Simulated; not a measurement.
Where the default PAW files enter, the runs use the earlier of the program's two default sets.

Data:

```
BN
1.0
    2.55394     0.00000     0.00000
   -1.27697     2.21178     0.00000
    0.00000     0.00000     4.22685
B N
2 2
Cartesian
  1.27697   0.73726   4.22567
  0.00000   1.47452   2.11224
  1.27697   0.73726   2.64296
  0.00000   1.47452   0.52954
```

Space group of this cell: P6_3mc, wurtzite. The cell is taken as given; by r2SCAN its mean pressure is -5.0 GPa.

Computed with r2SCAN (plane waves, PAW).

The current runs along the normal of the first two printed vectors; no spin-orbit coupling. Scaled by the factor s: the length along the current (ions clamped). Meshes 18×18×8 and 18×18 across the current in all rows.

| s | mean pressure (GPa) | band gap (eV) |
|---|---|---|
| 0.97 | 7.6 | ? |
| 1.00 | -5.0 | 5.75 |
| 1.03 | -15.1 | 5.67 |

Problem. Take the slope of the band gap against ln s from the two given rows, extrapolate to s = 0.97, and say what the run there gives.

Solution. Slope = (5.67 − 5.75) / ln 1.03 = -2.71 eV, uncertain by some tenths of an eV since the gaps are rounded to 0.01 eV. The line gives 5.75 + (-2.71) × ln 0.97 = 5.83 eV. The run gives 5.82 eV, which agrees with the line within the rounding of the gaps.
